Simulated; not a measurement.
An input (Kohn–Sham DFT with the PBEsol functional, run with PAW and 420 eV plane waves, no spin-orbit coupling):

Input:
```yaml
crystal:
  lattice:
    - [0, 3.4204326798, 3.4352040572]
    - [3.4352040572, 0, 3.4352040572]
    - [3.4352040572, 3.4204326798, 0]
  atoms:
    - { symbol: Nb, position: [0.25, 0.25, 0.25] }
    - { symbol: Nb, position: [0, 0, 0] }
    - { symbol: Cr, position: [0.625, 0.625, 0.125] }
    - { symbol: Cr, position: [0.625, 0.125, 0.625] }
    - { symbol: Cr, position: [0.625, 0.625, 0.625] }
    - { symbol: Cr, position: [0.125, 0.625, 0.625] }
basis: { ecutwfc: 420, ecutrho_ratio: 4, xc_grid: 2, fft_grid_basis: typed }
kpoints: { mp_grid: { grid: [12, 12, 12] } }
hamiltonian:
  xc: pbesol
  dispersion: none
  pseudopotentials: { kind: paw }
scf: { occupations: { method: fermi_dirac, width: 0.05 }, convergence: { dr2_threshold: 0.0000000006 } }
relax: { f_tol: 0.005, max_steps: 50 }
output: { forces: true, stress: true }
checkpoint: { write: state.ck, write_every: 1000 }
```

Task: Which symmetry and how many k-points will the program report, and about how many plane waves at Γ?

Result: Space group I41/amd (ITA 141) with 16 operations, k-points 163 of 1728, and 1575 plane waves at Γ.

Task: And the final pressure?

Result: 1.06 GPa (compression positive).

The cells carry an imposed strain or load. Stability against distortions was not tested. The final runs are not spin-polarised. The cell was made from NbCr2 in the cubic Laves (MgCu2 type) structure (space group Fd-3m, No. 227; non-magnetic) by this change: uniaxial strain ε_yy = −0.43 %.
